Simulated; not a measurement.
In3Co, response to strain

Consider In3Co (space group P4_2/mnm, No. 136; non-magnetic).

```
CELL_PARAMETERS angstrom
      6.76581     0.00000     0.00000
      0.00000     6.76581     0.00000
      0.00000     0.00000     7.01030
ATOMIC_POSITIONS crystal
  In 0.50000 0.00000 0.00000
  In 0.50000 0.00000 0.50000
  In 0.00000 0.50000 0.50000
  In 0.00000 0.50000 0.00000
  In 0.65449 0.65449 0.25612
  In 0.34551 0.34551 0.74388
  In 0.84551 0.15449 0.75612
  In 0.15449 0.84551 0.24388
  In 0.34551 0.34551 0.25612
  In 0.65449 0.65449 0.74388
  In 0.15449 0.84551 0.75612
  In 0.84551 0.15449 0.24388
  Co 0.84973 0.84973 0.00000
  Co 0.15027 0.15027 0.00000
  Co 0.65027 0.34973 0.50000
  Co 0.34973 0.65027 0.50000
```

Cartesian axes are those of the cell as printed.

Strains are applied to the cell and any free atomic positions relax; under biaxial strain the out-of-plane vector relaxes too.

Calculations: PBEsol (PAW, without spin-orbit coupling).

Candidates:
(a) biaxial strain +0.85 %, plane normal [001], relaxed out of plane
(b) isotropic strain −2.18 %
(c) isotropic strain +1.66 %
(d) uniaxial strain ε_yy = +5.70 %

Notes on the quantities. energy relative to the base: free energy F.

Problem. Order them by energy relative to the base, highest first.

Solution. (d) uniaxial strain ε_yy = +5.70 % (+28 meV/atom), (b) isotropic strain −2.18 % (+25 meV/atom), (c) isotropic strain +1.66 % (+13 meV/atom), (a) biaxial strain +0.85 %, plane normal [001], relaxed out of plane (+1.4 meV/atom)

Without a gap, meshes like the base's 6×6×6 leave anisotropic stresses uncertain by several tenths of a GPa, and small strain energies with them. Whether these cells are dynamically stable was not tested. Seeded moments were not kept for the base. The final runs are not spin-polarised.
